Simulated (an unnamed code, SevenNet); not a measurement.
How the formation enthalpy of cubic perovskite CsPbBr₃ (cubic high-temperature phase) moves with the method

No measured value is used here.

```json
[
 {"level (code)": "SevenNet-0 (SevenNet)", "value (eV/atom)": "-1.314"},
 {"level (code)": "LDA (unnamed code)", "value (eV/atom)": "-1.241"},
 {"level (code)": "PBE (unnamed code)", "value (eV/atom)": "-1.310"},
 {"level (code)": "PBE-D3(BJ) (unnamed code)", "value (eV/atom)": "-1.299"},
 {"level (code)": "rVV10 (unnamed code)", "value (eV/atom)": "-1.289"},
 {"level (code)": "r²SCAN (unnamed code)", "value (eV/atom)": "-1.480"},
 {"level (code)": "HSE06 (unnamed code)", "value (eV/atom)": "-1.404"}
]
```

Density-functional levels without +SOC have no spin–orbit coupling, which shifts binding energies of heavy elements. SevenNet-0, LDA, PBE, PBE-D3(BJ), rVV10, r²SCAN, HSE06: the relaxation could not lower the start's symmetry, so the cell can be a saddle point above a distorted one. SevenNet-0, LDA, PBE, PBE-D3(BJ), rVV10, r²SCAN, HSE06: bromine's reference phase is solid Br₂, not the liquid of thermochemical tables, and the values are static-lattice 0 K energies with no zero-point or thermal term. PBE-D3(BJ): a distance in a relaxed structure lies near a switch of the dispersion term, which can move the cell. HSE06: hybrids on metals are sensitive to the k mesh and can open a false gap. Each level is taken at its own relaxed cell. The unnamed code's density-functional and Hartree–Fock values are scalar-relativistic unless marked +SOC, with PAW data made under PBE.

Machine-learned potentials (SevenNet-0) are trained on DFT data, which may include these solids.

The unnamed code is an electronic-structure program.
